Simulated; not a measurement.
GaP under load (space group I-4m2), r2SCAN with spin-orbit coupling, rigid bands. Condition of this run: uniaxial stress zz = 2 GPa (compression positive) (the target of the relaxation). Band gap 1.57 eV, N_c = 1.20e19 cm⁻³ and N_v = 5.88e18 cm⁻³ at 300 K, conductivity masses along y (a = (0.00, 2.74, 2.67) Å; b = (2.74, 0.00, 2.67) Å; c = (2.74, 2.74, 0.00) Å) of 0.244 mₑ (electrons) and 0.434 mₑ (holes). Take k_BT = 0.02585 eV.

### Question
What thermal injection velocity √(2k_BT/πm) limits a ballistic channel along the direction named?

### Answer
1.09e7 cm/s for electrons and 8.17e6 cm/s for holes, a ratio of √(m_h/m_e) = 1.33, for dilute carriers.

### Question
What built-in voltage has an abrupt junction with N_A = 1e17 and N_D = 1e18 cm⁻³, all dopants ionised?

### Answer
V_bi = E_g/e − (k_BT/e) ln(N_c N_v/(N_A N_D)) = 1.57 − 0.02585 × 6.56 = 1.40 V, for the computed gap.

### Question
A film of it is 5 nm thick, with its normal along the direction named. Estimate the confinement energies in an infinite well.

### Answer
ħ²π²/(2m t²) = 0.376 eV·nm²/(m/mₑ × t²) gives 61.6 meV for electrons and 34.7 meV for holes, so the gap would widen to about 1.67 eV. Finite barriers and nonparabolic bands lower this, and with several valleys or bands the heaviest mass along the normal sets the lowest level, not this average.

Rigid bands with the computed gap; masses take one relaxation time for all states.
